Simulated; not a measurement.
Consider this model of liquid or glassy (it is in mid-quench) Hf10Si10O31N6. The frame is taken from the quench, at a set temperature of 1485 K (mean kinetic temperature of the ramp that ends there 2061 K), run with the CHGNet potential and a short-range wall. O and N atoms were pushed apart under 1.9 Å during the dynamics, to hinder bonds among them. The volume is set by the preparation, not predicted. It is a model cell: composition and starting density were chosen by hand, and all elements were melted together. The stretch lasted under a few ps.

```yaml
crystal:
  lattice:
    - [9.26843, 0.00000, 0.00000]
    - [0.00000, 9.26843, 0.00000]
    - [0.00000, 0.00000, 9.26843]
  atoms:
    - { symbol: Hf, position: [0.07460, 0.93987, 0.32292] }
    - { symbol: Hf, position: [0.32245, 0.32833, 0.19555] }
    - { symbol: Hf, position: [0.94695, 0.65087, 0.45667] }
    - { symbol: Hf, position: [0.90922, 0.46355, 0.84586] }
    - { symbol: Hf, position: [0.96363, 0.22289, 0.11005] }
    - { symbol: Hf, position: [0.71985, 0.67195, 0.15466] }
    - { symbol: Hf, position: [0.14660, 0.74959, 0.72233] }
    - { symbol: Hf, position: [0.55809, 0.91284, 0.45726] }
    - { symbol: Hf, position: [0.55836, 0.50357, 0.39921] }
    - { symbol: Hf, position: [0.81500, 0.11787, 0.80341] }
    - { symbol: Si, position: [0.23043, 0.87441, 0.05728] }
    - { symbol: Si, position: [0.48703, 0.56131, 0.74367] }
    - { symbol: Si, position: [0.64098, 0.20447, 0.21905] }
    - { symbol: Si, position: [0.53003, 0.00637, 0.01971] }
    - { symbol: Si, position: [0.28603, 0.37263, 0.84012] }
    - { symbol: Si, position: [0.34020, 0.21786, 0.53442] }
    - { symbol: Si, position: [0.06882, 0.34416, 0.42000] }
    - { symbol: Si, position: [0.77368, 0.76410, 0.73229] }
    - { symbol: Si, position: [0.84989, 0.17406, 0.45997] }
    - { symbol: Si, position: [0.38665, 0.69873, 0.24231] }
    - { symbol: O, position: [0.63420, 0.37203, 0.24318] }
    - { symbol: O, position: [0.56755, 0.45706, 0.61428] }
    - { symbol: O, position: [0.35452, 0.52130, 0.28614] }
    - { symbol: O, position: [0.67202, 0.12714, 0.38585] }
    - { symbol: O, position: [0.64415, 0.85983, 0.14921] }
    - { symbol: O, position: [0.60913, 0.02960, 0.84497] }
    - { symbol: O, position: [0.33058, 0.29349, 0.68826] }
    - { symbol: O, position: [0.15830, 0.80297, 0.91975] }
    - { symbol: O, position: [0.49976, 0.16381, 0.09971] }
    - { symbol: O, position: [0.71766, 0.85105, 0.58492] }
    - { symbol: O, position: [0.93583, 0.78967, 0.24945] }
    - { symbol: O, position: [0.75346, 0.60079, 0.37384] }
    - { symbol: O, position: [0.87680, 0.08119, 0.60251] }
    - { symbol: O, position: [0.40201, 0.89315, 0.03176] }
    - { symbol: O, position: [0.76493, 0.14677, 0.09711] }
    - { symbol: O, position: [0.77044, 0.32997, 0.74136] }
    - { symbol: O, position: [0.83767, 0.88831, 0.81972] }
    - { symbol: O, position: [0.42963, 0.28407, 0.37376] }
    - { symbol: O, position: [0.64683, 0.65272, 0.78742] }
    - { symbol: O, position: [0.43431, 0.06019, 0.53543] }
    - { symbol: O, position: [0.51866, 0.63369, 0.13513] }
    - { symbol: O, position: [0.35149, 0.64938, 0.69095] }
    - { symbol: O, position: [0.17206, 0.20829, 0.46909] }
    - { symbol: O, position: [0.08404, 0.49557, 0.49643] }
    - { symbol: O, position: [0.14753, 0.49653, 0.84529] }
    - { symbol: O, position: [0.10502, 0.00328, 0.10290] }
    - { symbol: O, position: [0.90663, 0.33598, 0.50294] }
    - { symbol: O, position: [0.96142, 0.25186, 0.89049] }
    - { symbol: O, position: [0.27913, 0.27284, 0.99261] }
    - { symbol: O, position: [0.80420, 0.53296, 0.99877] }
    - { symbol: O, position: [0.42808, 0.47258, 0.88303] }
    - { symbol: N, position: [0.95417, 0.12924, 0.31869] }
    - { symbol: N, position: [0.10385, 0.35853, 0.22014] }
    - { symbol: N, position: [0.93052, 0.65519, 0.72530] }
    - { symbol: N, position: [0.50413, 0.71884, 0.40895] }
    - { symbol: N, position: [0.26139, 0.81930, 0.22825] }
    - { symbol: N, position: [0.07096, 0.82812, 0.51291] }
```

Method: PBE, scalar-relativistic without spin-orbit coupling (plane waves to 420 eV, PAW). Sampling: the zone centre alone; Fermi-Dirac width 0.1 eV; no spin polarisation.

Problem. What static pressure (without the ions' kinetic part) does the frame have on this sampling and cutoff?

Solution. 1.72 GPa

Problem. Give the DFT forces beside those of the CHGNet potential, and the mean absolute difference of the components.

Solution. 
| atom | Fx | Fy | Fz | Fx CHGNet | Fy CHGNet | Fz CHGNet |
|---|---|---|---|---|---|---|
| Hf1 | -1.71 | -2.01 | 0.07 | -0.96 | -1.15 | -0.58 |
| Hf2 | -2.41 | 1.51 | -2.08 | -1.69 | 0.77 | -1.82 |
| Hf3 | 0.53 | 2.26 | 1.15 | 0.20 | 1.92 | 0.56 |
| Hf4 | 0.19 | -0.80 | -4.21 | 0.07 | -0.35 | -2.88 |
| Hf5 | 3.65 | -1.98 | 0.93 | 3.04 | -1.36 | 0.55 |
| Hf6 | 3.20 | -0.26 | -0.22 | 2.72 | -0.39 | 0.10 |
| Hf7 | -0.81 | -3.51 | -2.44 | -0.26 | -2.59 | -1.80 |
| Hf8 | 3.49 | -0.09 | 0.43 | 2.78 | 0.91 | 0.57 |
| Hf9 | -0.61 | -0.38 | 3.53 | -0.45 | -0.37 | 2.93 |
| Hf10 | -2.11 | 0.37 | -1.10 | -1.72 | -0.59 | -1.31 |
| Si11 | -2.18 | 2.08 | 1.09 | -1.96 | 1.99 | 0.86 |
| Si12 | 4.40 | 0.09 | -0.95 | 4.33 | 0.02 | -0.80 |
| Si13 | 1.23 | -1.54 | -1.00 | 0.81 | -1.76 | -1.00 |
| Si14 | 4.34 | -1.70 | -3.39 | 4.21 | -1.79 | -2.54 |
| Si15 | -1.30 | 1.90 | 2.97 | -1.36 | 1.79 | 3.10 |
| Si16 | 1.85 | -1.96 | -2.28 | 1.86 | -2.38 | -2.48 |
| Si17 | -1.33 | -0.93 | -3.20 | -0.93 | -0.70 | -2.91 |
| Si18 | -0.18 | -1.89 | -1.09 | -0.87 | -1.72 | -1.09 |
| Si19 | -0.34 | -1.66 | -0.38 | -0.62 | -1.37 | -0.30 |
| Si20 | 3.21 | -2.23 | 3.02 | 3.25 | -2.61 | 1.91 |
| O21 | 1.15 | 0.54 | -1.29 | 1.01 | 0.60 | -1.15 |
| O22 | -2.02 | 1.26 | -1.28 | -2.01 | 1.19 | -1.08 |
| O23 | -1.22 | 0.70 | -0.22 | -1.10 | 0.94 | 0.02 |
| O24 | 0.59 | 0.27 | -0.91 | 1.02 | 0.55 | -0.80 |
| O25 | -0.86 | 5.39 | -1.04 | -0.60 | 5.11 | -1.23 |
| O26 | -2.26 | 0.48 | 4.24 | -2.01 | 0.75 | 4.18 |
| O27 | -0.59 | -0.25 | 0.36 | -0.38 | -0.15 | 0.22 |
| O28 | 0.25 | 0.35 | 0.55 | 0.13 | -0.04 | 0.22 |
| O29 | 0.47 | -0.80 | 2.65 | 0.63 | -0.37 | 2.28 |
| O30 | -1.26 | -0.70 | -1.29 | -1.05 | -0.73 | -1.22 |
| O31 | -0.05 | -1.00 | 1.26 | 0.18 | -0.90 | 1.48 |
| O32 | -0.01 | -0.54 | -1.42 | 0.15 | -0.39 | -0.89 |
| O33 | -0.51 | 0.00 | 0.19 | -0.43 | -0.01 | 0.49 |
| O34 | 0.30 | 1.52 | -2.50 | 0.09 | 1.29 | -2.56 |
| O35 | -1.52 | 0.98 | 0.77 | -1.32 | 0.81 | 0.54 |
| O36 | -0.01 | -0.69 | 1.21 | 0.16 | -0.58 | 1.11 |
| O37 | 1.76 | 3.59 | 3.02 | 1.95 | 3.26 | 3.02 |
| O38 | -1.03 | -1.40 | 4.09 | -1.01 | -0.96 | 3.91 |
| O39 | -1.98 | 0.25 | 0.11 | -1.73 | 0.23 | -0.12 |
| O40 | -3.16 | 1.81 | 0.96 | -2.71 | 1.88 | 0.99 |
| O41 | -1.72 | -0.59 | -0.48 | -1.99 | -0.37 | -0.10 |
| O42 | -2.06 | 2.23 | -0.66 | -2.07 | 2.10 | -0.87 |
| O43 | 2.15 | -0.44 | 1.24 | 1.67 | -0.21 | 1.04 |
| O44 | 2.70 | 2.38 | 0.00 | 2.23 | 2.28 | -0.02 |
| O45 | 0.37 | -1.89 | -0.74 | 0.33 | -1.86 | -0.92 |
| O46 | 0.96 | 1.48 | -0.90 | 0.80 | 0.99 | -0.68 |
| O47 | -1.27 | -0.56 | -1.60 | -1.01 | -0.83 | -1.96 |
| O48 | 2.32 | -1.89 | 2.40 | 1.72 | -1.37 | 2.03 |
| O49 | -0.53 | 0.34 | -2.39 | -0.65 | 0.36 | -2.25 |
| O50 | -0.87 | 1.25 | 3.75 | -0.68 | 1.16 | 2.90 |
| O51 | 0.54 | -0.65 | -0.23 | 0.73 | -0.68 | -0.04 |
| N52 | -0.38 | 0.05 | 0.06 | -0.38 | -0.16 | 0.37 |
| N53 | -0.09 | -0.04 | 2.38 | -0.43 | -0.09 | 2.59 |
| N54 | 0.24 | -0.15 | -2.81 | 0.46 | -0.12 | -2.68 |
| N55 | -2.85 | 0.14 | -2.26 | -2.76 | -0.54 | -2.31 |
| N56 | -1.75 | -0.27 | 0.54 | -1.92 | -0.47 | 1.04 |
| N57 | 1.10 | -0.43 | 1.40 | 0.54 | -0.92 | 1.37 |
(forces in eV/Å)
Mean absolute difference 0.276 eV/Å against an r.m.s. DFT component of 1.78 eV/Å.
